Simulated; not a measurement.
MgB₄ (Pnma, No. 62) was calculated with LDA (plane waves, PAW).

Run with plane-wave cutoff 520 eV, 8×6×6 k mesh (along the axes of the cell as run), Fermi–Dirac smearing 0.01 eV, scalar-relativistic PAW data made under PBE.

Computed at the level's own relaxed cell.

Q: What does this level give for the volume per atom, direct gap at Γ and band gap?

A: 
volume per atom: 8.60 Å³/atom
direct gap at Γ: 0.78 eV
band gap: 0.35 eV (indirect)

Note: the bulk modulus comes from volumes at which shape and atoms were relaxed.

The computed numbers hold no vibrational or temperature effects.
